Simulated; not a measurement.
zinc blende ZnSe, (001) cell, strained to HgS (held in plane at the lattice of HgS): strain +4.53 and +4.53 % in plane, -5.32 % along the normal after relaxing.

```yaml
crystal:
  lattice:
    - [4.23747, 0.00000, 0.00000]
    - [0.00000, 4.23747, 0.00000]
    - [0.00000, 0.00000, 5.42779]
  atoms:
    - { symbol: Zn, position: [0.00000, 0.00000, 0.00000] }
    - { symbol: Se, position: [0.50000, 0.00000, 0.25000] }
    - { symbol: Zn, position: [0.50000, 0.50000, 0.50000] }
    - { symbol: Se, position: [0.00000, 0.50000, 0.75000] }
```

Methods: PBE (plane waves to 420 eV, PAW); r2SCAN (plane waves to 500 eV, PAW); PBE with spin-orbit coupling (plane waves to 420 eV, PAW); HSE06 (plane waves to 420 eV, PAW). Geometries and values that name no level are of the first. Values not marked SOC have no spin–orbit coupling; PBE gaps are too small against experiment. Its k-point mesh 7×7×6, Fermi–Dirac width 0.01 eV. HSE06 ran on meshes of its own (5×5×4); its edges and gaps are taken over the mesh and over extra points off it, mostly where PBE has its edges.

All levels ran on one geometry.

```json
[
 {"level": "PBE", "mesh": "7×7×6", "gap (eV)": "0.80", "valence edge over the mean potential (eV)": "1.27", "conduction edge (eV)": "2.08"},
 {"level": "r2SCAN", "mesh": "7×7×6", "gap (eV)": "1.35", "valence edge over the mean potential (eV)": "0.97", "conduction edge (eV)": "2.32"},
 {"level": "HSE06", "mesh": "5×5×4", "gap (eV)": "___", "valence edge over the mean potential (eV)": "___", "conduction edge (eV)": "___"},
 {"level": "PBE+SOC", "mesh": "7×7×6", "gap (eV)": "0.73", "valence edge over the mean potential (eV)": "1.34", "conduction edge (eV)": "2.08"}
]
```

Task: Fill in the missing entries.

Result: 
- HSE06, gap (eV): 1.87
- HSE06, valence edge over the mean potential (eV): 0.66
- HSE06, conduction edge (eV): 2.53
